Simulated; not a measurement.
Start from HfN in the rock salt structure (space group Fm-3m, No. 225; a = 4.468 Å; relaxed with 0.1 eV smearing). Axes: x, y, z lie along the cube axes.

Computed with LDA, no spin-orbit coupling.

Before the change:

Shortest interatomic distance: 2.234 Å

It is then changed as follows: uniaxial strain ε_zz = +0.50 %, all other strain components held at zero, atoms relaxed at fixed cell.

Predict the new stress.

The stress (xx, yy, zz, yz, xz, xy; compression positive) is (-0.6, -0.6, -3.3, 0.0, 0.0, 0.0) GPa.

How does this affect the energy relative to the base?

The energy grows by 0.6 meV/atom.

No phonon test of stability was made. The final runs are not spin-polarised. An odd electron count without spin: HfN.
